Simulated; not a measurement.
Unnamed-code run on InPd3 (I4/mmm, 4 atoms in the cell): self-consistent single point.

Computed with PBEsol with spin-orbit coupling, PAW files made with PBE (plane waves; the unnamed code).

```
CELL_PARAMETERS angstrom
     -2.06616     2.06616     3.75950
      2.06616    -2.06616     3.75950
      2.06616     2.06616    -3.75950
ATOMIC_POSITIONS crystal
  In 0.00000 0.00000 0.00000
  Pd 0.75000 0.25000 0.50000
  Pd 0.25000 0.75000 0.50000
  Pd 0.50000 0.50000 0.00000
```

Reference input (self-consistent single point, DFT, PBEsol, plane waves, PAW files made with PBE): basis.ecutwfc = 30.9 Ry; kpoints.mp_grid.grid = 9 9 9; hamiltonian.xc = pbesol; hamiltonian.pseudopotentials = {kind: paw} (the program's default PAW files); scf.occupations.method = fermi_dirac; scf.occupations.width = 0.0073 Ry. This run's input differs from it in these lines:

Unnamed-code input:
```diff
@@ -17,3 +17,6 @@
   xc: pbesol
-  pseudopotentials: { paw: { folder: ./paw }, kind: paw }
+  pseudopotentials: { paw: { folder: ./paw }, kind: paw_fr }
+magnetization:
+  noncollinear: true
+  spin_orbit: true
 scf:
```

The program printed (abridged):

```
SCF iter   1: F=—  HF=-26262.118334 eV  |F-HF|=—  |Δ(HF+E_count)|=         —  Δρ=1.92e-1  dr2=3.04e1  dr2_m=0.00e0 (ungated)  ethr=3.10e-3  |M|=0.00e0 ∫|m|=0.00e0 μB  |m|>n=0.0e0 m-floor=0.0e0 τ_xc=0.0e0  β_m=0.30  ⟨swp⟩=6.8  Hψ=14656  notcnv=0  defer=120
all-band conjugate gradients solve this SCF's bands
preconditioner: auto → Kerker (q_TF=auto, 2.748 Å⁻¹)
spin=Noncollinear: Kerker preconditioning applied to the charge; magnetization (m_x, m_y, m_z) channels mix plain (no charge-response kernel on spin).
   [... lines left out ...]
SCF iter   9: F=—  HF=-26255.403132 eV  |F-HF|=—  |Δ(HF+E_count)|=   8.35e-7  Δρ=2.11e-5  dr2=3.20e-7  dr2_m=0.00e0 (ungated)  ethr=4.65e-9  |M|=0.00e0 ∫|m|=0.00e0 μB  |m|>n=0.0e0 m-floor=0.0e0 τ_xc=0.0e0  β_m=0.97  ⟨swp⟩=2.2  Hψ=4234  notcnv=0  defer=418
SCF iter  10: F=-26255.403131 eV  HF=-26255.403131 eV  |F-HF|=1.92e-8  |Δ(HF+E_count)|=   4.91e-8  Δρ=5.37e-6  dr2=2.69e-8  dr2_m=0.00e0 (ungated)  ethr=1.49e-10  |M|=0.00e0 ∫|m|=0.00e0 μB  |m|>n=0.0e0 m-floor=0.0e0 τ_xc=0.0e0  ⟨swp⟩=10.2  Hψ=12714  notcnv=0
SCF 1 converged in 10 iterations: F = -26255.403131 eV  dr2 = 2.69e-8
Magnetization: |M| = 0.0000 μB,  M = (+0.0000, +0.0000, +0.0000) μB
Absolute magnetization: 0.0000 μB (∫|m|)
  site 0: m = (+0.0000, +0.0000, +0.0000) μB, |m| = 0.0000 μB  (R = 1.15 Å)
  site 1: m = (+0.0000, +0.0000, +0.0000) μB, |m| = 0.0000 μB  (R = 1.15 Å)
  site 2: m = (+0.0000, +0.0000, +0.0000) μB, |m| = 0.0000 μB  (R = 1.15 Å)
  site 3: m = (+0.0000, +0.0000, +0.0000) μB, |m| = 0.0000 μB  (R = 1.15 Å)
Free energy (F): -26255.403131 eV
Internal energy: -26255.338284 eV  (E = F + TS)
E sigma→0 (E₀):  -26255.370707 eV
Entropy (-TS):   -0.064848 eV (-16.212 meV/atom)
Fermi energy:    17.702870 eV
--- Forces (eV/Å), atoms counted from 1 ---
  atom   1  In     0.00000000     0.00000000    -0.00000000
   [... zero for the other atoms too ...]
--- Stress (GPa, compression-positive) ---
       -4.310393       0.000000      -0.000000
        0.000000      -4.310393       0.000000
       -0.000000       0.000000      -3.775109
  P = ⅓ Tr σ = -4.1320 GPa (-41.320 kbar)
  The stress holds the Pulay correction. Without it, at fixed plane waves, as pw.x and ABINIT print it: P = -4.2359 GPa
```

The run converged in 10 iterations. Against the reference run the pressure moves little (-4.09 to -4.13 GPa).

The starting cell comes from a database of computed structures (which also holds hypothetical and non-ambient phases and stackings), without a prior relaxation at this level. With a pressure of about -4 GPa the cell is away from its equilibrium volume at this level. The unnamed code's pressure includes its estimate of the finite-basis (Pulay) stress.

Cost on one core of a shared machine: roughly 80 s.
